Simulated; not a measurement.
A structure of MoTe2 on TiSe2 (TiSe2 octahedral (1T); MoTe2 trigonal-prismatic (1H); layers strained to one cell) off equilibrium:

```yaml
crystal:
  lattice:
    - [3.48297, 0.00000, 0.00000]
    - [-1.74149, 3.01634, 0.00000]
    - [0.00000, 0.00000, 27.82000]
  atoms:
    - { symbol: Se, position: [0.66667, 0.33333, 0.32351] }
    - { symbol: Ti, position: [0.00000, 0.00000, 0.37922] }
    - { symbol: Se, position: [0.33333, 0.66667, 0.43494] }
    - { symbol: Te, position: [0.33333, 0.66667, 0.54637] }
    - { symbol: Mo, position: [0.00000, 0.00000, 0.61143] }
    - { symbol: Te, position: [0.33333, 0.66667, 0.67649] }
```

The numbers are results of PBE (plane waves to 420 eV, PAW), not measurements. Spin–orbit coupling is left out; the runs are not spin-polarised. Its k-point mesh 15×15×1, Fermi–Dirac width 0.05 eV. A dipole correction is on.

**Question.** What forces act on the atoms (eV/Å, in the order given)?

**Answer.** 
```tsv
atom	Fx	Fy	Fz
Se1	0.000	0.000	-0.384
Ti2	0.000	0.000	0.197
Se3	0.000	0.000	-0.761
Te4	0.000	0.000	0.464
Mo5	0.000	0.000	0.126
Te6	0.000	0.000	0.358
```
